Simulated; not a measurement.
The reference is ZrO2 (space group P4_2/nmc, No. 137; a = 3.621 Å, c = 5.284 Å).

(Cell as relaxed with PBE.)

Levels (PAW, earlier PAW set): PBE (420 eV, scalar-relativistic without spin-orbit coupling); r2SCAN (500 eV, no SOC).

Each level relaxes its own structure.

```tsv
base	PBE	r2SCAN
volume per atom	11.55 Å³	11.30 Å³
lattice parameter a	3.621 Å	3.601 Å
band gap	4.04 eV	4.60 eV
```

The change: full substitution Zr → Zn; the structure is relaxed again.

| quantity | PBE | r2SCAN |
|---|---|---|
| volume per atom | 10.00 Å³ | ___ |
| band gap | zero | ___ |
| space group | I4/mmm (No. 139) | ___ |

Question: Given the PBE results, estimate those of r2SCAN.

Answer: 
- volume per atom, r2SCAN: 9.60 Å³
- band gap, r2SCAN: zero
- space group, r2SCAN: I4/mmm (No. 139)

PBE's volume per atom lies 0.410 Å³ above r2SCAN's (4.3 %); the two agree on the band gap and space group. Neither level is exact; r2SCAN is the comparison here, not a measurement.

The magnetic state is the one reached from the starting moments; the real material's order can differ, and small cells can't hold many antiferromagnetic ones. No phonon test of stability was made. As relaxed here, ZnO2 is a hypothetical phase, not in the database extracts checked. Spin-polarised in the final run: r2SCAN ZnO2; the other runs are not. This is not the structure that ZrO2 has at room temperature and ambient pressure.
